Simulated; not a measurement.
Mg2Si: pressure series

Start from Mg₂Si (space group Fm-3m, No. 225).

```cif
data_Mg2Si
_chemical_formula_sum 'Si1 Mg2'
_space_group_name_H-M_alt 'P 1'
_space_group_IT_number 1
_cell_length_a 4.48156
_cell_length_b 4.48156
_cell_length_c 4.48156
_cell_angle_alpha 60.000
_cell_angle_beta 60.000
_cell_angle_gamma 60.000
loop_
_space_group_symop_operation_xyz
  'x, y, z'
loop_
_atom_site_label
_atom_site_type_symbol
_atom_site_fract_x
_atom_site_fract_y
_atom_site_fract_z
_atom_site_occupancy
Si1 Si 0.00000 0.00000 0.00000 1
Mg1 Mg 0.25000 0.25000 0.25000 1
Mg2 Mg 0.75000 0.75000 0.75000 1
```

Cell and atoms are relaxed at each pressure.

Level of theory: r2SCAN (PAW; 500 eV plane waves; no spin-orbit coupling).

| pressure (GPa) | volume per atom (Å³/atom) |
|---|---|
| -2 | 22.020 |
| -1 | 21.601 |
| 0 | 21.215 |
| 0.9 | 20.903 |
| 2.1 | 20.516 |
| 4.5 | 19.828 |
| 9 | 18.784 |
| 15 | ? |
| 30 | 15.841 |

Q: Fit the third-order Birch–Murnaghan form P(V) = (3B₀/2)[(V₀/V)^(7/3) − (V₀/V)^(5/3)]·[1 + (3/4)(B₀′ − 4)((V₀/V)^(2/3) − 1)] (squares taken in P) to the rows shown and predict the withheld row.

A: Least squares on the printed values gives V₀ = 21.219 Å³/atom, B₀ = 58.2 GPa, B₀′ = 3.9; this predicts 17.702 Å³/atom, and the run gives 17.705 Å³/atom, 0.003 higher.

Load acts through the strain it causes; cell and atoms are relaxed under it. Whether these cells are dynamically stable was not tested. No other phases were tried under pressure. The final runs are not spin-polarised.
